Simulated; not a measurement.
Functionals compared on the (100) surface of rutile SnO2 in its 1x1 cell (cut with top plane Sn, bottom plane Sn), relaxed from an ideal cut (the real face may reconstruct), outermost plane spacing 0.93 Å in the ideal cut (one of several cuts of this face), with 1 Sn a cell over the bulk's ratio, in the program (plane waves, PAW). The structure was relaxed with PBE; the other rows are single points on it, each with its references at the same level. Cutoff 420 eV (500 eV for r2SCAN). Ionisation potential less electron affinity is the bulk band gap; PBE's edges come from a band calculation, the others move with the bulk's levels on the slab's mesh. HSE06 used the coarser mesh 5x3x1.

Set-up: 16 atoms, O10Sn6, 12.1 Å thick at the start; mesh 8x5x1; 0.025 eV smearing; dipole correction on; all atoms relaxed; start symmetry kept, larger cells not searched; no spin, no spin-orbit, no U. These notes are the PBE run's.

```tsv
functional	ionisation potential (eV)	electron affinity (eV)	rough cost of the single point
PBE	5.91	5.23	–
LDA	6.10	5.57	around 90 core-seconds (rough)
PBEsol	5.94	5.36	about 90 core-seconds (a rough figure)
RPBE	5.84	5.07	about 80 core-seconds (a rough figure)
r2SCAN	6.46	5.13	roughly 2.4 core-minutes
HSE06	7.25	4.87	very roughly 12 core-minutes
```

The program is a first-principles code.
